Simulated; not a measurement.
# Sb2Te3: alloy series

Start from Sb$_{2}$Te$_{3}$ in the Bi2Te3 type structure (space group R-3m, No. 166; a = 4.276 Å, c = 29.825 Å (hexagonal axes)).

The other end (x = 1) is Bi2Te3 (space group R-3m, No. 166): 33.66 Å³/atom, gap 0.26 eV.

Bi replaces a fraction x of Sb; each row is one arrangement (x, atoms in the cell, starting space group or random), fully relaxed.

Calculations: PBE-D3(BJ)/PAW, spin-orbit coupling left out.

Candidates:
(a) x(Bi) = 0.25, 10 atoms, R3m
(b) x(Bi) = 0.75, 10 atoms, Pm
(c) x(Bi) = 0.5, 10 atoms, R-3m (arrangement A)
(d) x(Bi) = 0.75, 10 atoms, R3m

Base values:

The shortest interatomic distance comes out as 3.005 Å.

### Question
Order them by shortest interatomic distance, highest first.

### Answer
(d) x(Bi) = 0.75, 10 atoms, R3m (3.016 Å), (c) x(Bi) = 0.5, 10 atoms, R-3m (arrangement A) (3.012 Å), (a) x(Bi) = 0.25, 10 atoms, R3m (3.006 Å), (b) x(Bi) = 0.75, 10 atoms, Pm (2.981 Å)

These are small ordered cells, not random alloys; other orderings at the same x differ. Spin-orbit coupling, missing from the scalar runs, can matter with Bi, Sb and Te. Stability against distortions was not tested. All final runs are without spin polarisation. A zero or small gap of BiSb3Te6, Sb2Te3, Bi2Te3 and Bi3SbTe6 can be the functional's error rather than a property of the material.
